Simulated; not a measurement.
WSe2 on WSe2 (WSe2 trigonal-prismatic (1H); facing Se atop Se, which symmetry holds and which is mostly a maximum against sliding), space group P-6m2.

```
CELL_PARAMETERS angstrom
      3.28548     0.00000     0.00000
     -1.64274     2.84531     0.00000
      0.00000     0.00000    27.82000
ATOMIC_POSITIONS crystal
  Se 0.66667 0.33333 0.31330
  W  0.33333 0.66667 0.37385
  Se 0.66667 0.33333 0.43436
  Se 0.66667 0.33333 0.56564
  W  0.33333 0.66667 0.62615
  Se 0.66667 0.33333 0.68670
```

The numbers are results of PBE+D3(BJ) (plane waves to 420 eV, PAW), not measurements. No spin–orbit coupling; with elements this heavy it can move edges by tenths of an eV. Its k-point mesh 12×12×1, Fermi–Dirac width 0.01 eV. A dipole correction is on.

### Question
List the levels next to the gap at Γ of this cell's own (folded) zone, from the top of the valence band (the table ends after a fixed count of bands, which can cut a degenerate set).

### Answer
| band | E − E_v (eV) |
|---|---|
| v4 | -1.191 |
| v3 | -1.191 |
| v2 | -0.612 |
| v1 | -0.137 |
| c1 | 2.934 |
| c2 | 2.934 |
| c3 | 2.982 |
| c4 | 2.982 |
